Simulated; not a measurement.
SrTiO3: stress against strain

SrTiO3 (cubic perovskite, Pm-3m, 12.199 Å³/atom and stress up to 0.01 GPa in the relaxed cell) under an equal strain ε in the (111) plane with the normal axis free, as in a coherent film. PBE in a plane-wave DFT program (PAW, default set), 420 eV, 8×8×8 Γ-centred mesh, Fermi-Dirac smearing 0.05 eV; ions are relaxed, or left where forces stay under 0.02 eV/Å, within the symmetry of each cell. Stress is positive for a compressed cell.

Here s stands for strain and y for stress xx, with x in the (111) plane and z along its normal.

```csv
strain (%),stress xx (GPa)
-2.50,?
-1.00,3.66
-0.50,1.81
0.00,0.01
0.50,-1.74
1.00,-3.43
```

Fit y of the 5 rows that show it with a straight line. Means: s 0, y 0.062. About the means, the sum of products is -8.8650 and the sum of squares of s is 2.5000; the slope is their ratio. Least squares gives y = 0.062 - 3.5460·s. Residuals (row less fit): 0.052, -0.025, -0.052, -0.029, 0.054; standard error 0.057 (degrees of freedom: 3). The slope gives the biaxial elastic modulus of this plane = 355 ± 4 GPa (± standard error of the fit, which holds the terms cut off).

Problem. Predict the withheld y at s = -2.50 from the fit, and compare with the calculation.

Solution. y = 0.062 - 3.5460 × (-2.5) = 8.927 GPa. The calculation gives 9.59 GPa, 0.663 GPa above the prediction (5.1 % of the range of y with the withheld value included). The row lies outside the fitted rows, so this is an extrapolation. From the scatter of the fitted rows alone, a prediction at this place has a standard error of 0.110 GPa, so the miss is 6.0 times that.

A polynomial of degree 2 through the 10 other runs of the series gives 9.57 there, so most of the miss is curvature that the fit leaves out. The primitive cell can neither tilt nor turn polar against its symmetry, as such crystals can under strain. SrTiO3 is here the ideal cubic form; the compound is cubic at room temperature and distorts (its octahedra tilt) at low temperature. Rows are the converged runs of the series near zero and its far end; series whose fitted rows scatter by over a few per cent of the range, as at a crossing or softening among them, aren't shown in this form, nor equations of state whose B0' disagrees with the runs' pressures. Most that stay on the fit to the last digits aren't either.
